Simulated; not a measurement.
Cl on the 1x1 (001) (indexed on the two-atom tetragonal cell) surface of TiAl (cut with top plane Ti), one in a 2x2 cell, energies for each (31.9 Å²). Energies are against ½ Cl2(g), without zero-point or thermal terms; each row is named by its start.

The numbers are results of PBE (plane waves to 420 eV, PAW), not measurements.

Q: Which site binds most strongly?
A) bridge Ti-Ti (span 2.8 Å)
B) hollow Ti-Ti-Ti-Ti over Al at depth 1.9 Å
C) top Ti

A: B, hollow Ti-Ti-Ti-Ti over Al at depth 1.9 Å. Adsorption energies: hollow Ti-Ti-Ti-Ti over Al at depth 1.9 Å -3.70 eV; bridge Ti-Ti (span 2.8 Å) -3.35 eV; top Ti -2.92 eV.
